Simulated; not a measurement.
**BAs under load (space group Imm2): band-edge transport data**

Given:

```xyz
2
Lattice="-0.0123 2.3721 2.3900 2.3721 -0.0123 2.3900 2.3598 2.3598 0.0000" Properties=species:S:1:pos:R:3 pbc="T T T"
B      0.0000     0.0000    -0.0024
As     1.1799     1.1799     1.1974
```

Level of theory: r2SCAN with spin-orbit coupling, rigid bands (plane waves, PAW). Condition of this run: uniaxial stress along [110] of 3.2 GPa (compression positive) (the target of the relaxation). How the cell was made: cell and atoms relaxed with PBEsol, then loaded as said.

* **band gap**: 1.21 eV
* **electron conductivity mass (300 K, dilute)**: 0.36 (x), 0.36 (y), 0.22 (z) mₑ
* **hole conductivity mass (300 K, dilute)**: 0.29 mₑ from the conductivity along x, y or z; not isotropic, since a large xy term makes holes much lighter along [110] than along [1-10]
* **effective density of states N_c (300 K)**: 2.3e19 cm⁻³
* **effective density of states N_v (300 K)**: 4.9e18 cm⁻³
* **density-of-states mass, electrons**: 0.94 mₑ
* **density-of-states mass, holes**: 0.34 mₑ
* **Seebeck coefficient, n-type 1e19 cm⁻³, 300 K**: -293 μV/K
* **best n-type power factor at 300 K for τ = 10 fs (best axis; densities from 1e16 to 1e21 cm⁻³ tried, whether or not they can be reached)**: 16.9 μW/(cm·K²) at 1e20 cm⁻³
* **Seebeck coefficient, p-type 1e19 cm⁻³, 300 K**: 207 μV/K
* **best p-type power factor at 300 K for τ = 10 fs (best axis; densities from 1e16 to 1e21 cm⁻³ tried, whether or not they can be reached)**: 8.3 μW/(cm·K²) at 3e20 cm⁻³

Rigid bands; masses and Seebeck coefficients take one relaxation time τ for all states and one kind of carrier; polarons and phonon drag are left out. Geometry: cell and atoms relaxed with PBEsol.
